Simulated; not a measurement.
## NaCl: biaxial strain +2.50 %, plane normal [111], relaxed out of plane

The reference is NaCl in the rock salt structure (space group Fm-3m, No. 225; a = 5.696 Å). Axes: x, y, z lie along the cube axes.

Perturbation: biaxial strain +2.50 %, plane normal [111], relaxed out of plane (Cartesian); in-plane vectors clamped, the third vector and the atoms free.

Method: DFT with PBE, PAW potentials and a 420 eV plane-wave cutoff, spin-orbit coupling left out. Γ-centred 10×10×10 mesh, Fermi–Dirac width 0.05 eV.

The volume per atom increases by 0.702 Å³ (23.09 Å³ → 23.80 Å³) and the space group goes from Fm-3m (No. 225) to R-3m (No. 166). The energy rises by 3.7 meV/atom and the pressure (mean of the normal stresses, compression positive) goes from zero to -0.67 GPa. The band gap decreases by 0.22 eV (5.00 eV → 4.78 eV) and the gap character is still direct at Γ. The electron mass becomes 0.41 mₑ (at Γ) (base: 0.40 mₑ (at Γ)) and the valence-band top at Γ (three highest levels, from the VBM) becomes 0.00, -0.14, -0.14 eV (base: 0.00, 0.00, 0.00 eV). The out-of-plane strain amounts to -1.92 % and the ratio −ε⊥/ε∥ amounts to 0.77.

Masses are band curvatures over ±0.01 Å⁻¹ around the edge. Whether these cells are dynamically stable was not tested. k-point labels follow each cell's own Brillouin zone.
